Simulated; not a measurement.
**Response to strain in SnTe**

Start from SnTe in the rock salt structure (space group Fm-3m, No. 225; a = 6.409 Å). Axes: x, y, z lie along the cube axes.

Strains are applied to the cell and any free atomic positions relax.

The values are results of PBE, no spin-orbit coupling, not measurements.

Candidates:
(a) uniaxial strain ε_zz = +2.50 %
(b) uniaxial strain ε_zz = −2.00 %
(c) uniaxial strain ε_zz = −1.00 %

Notes on the quantities. energy relative to the base: free energy F.

Problem. Order them by energy relative to the base, lowest first.

Solution. (c) uniaxial strain ε_zz = −1.00 % (+1.2 meV/atom), (b) uniaxial strain ε_zz = −2.00 % (+5.2 meV/atom), (a) uniaxial strain ε_zz = +2.50 % (+6.6 meV/atom)

No phonon test of stability was made. The final runs are not spin-polarised.
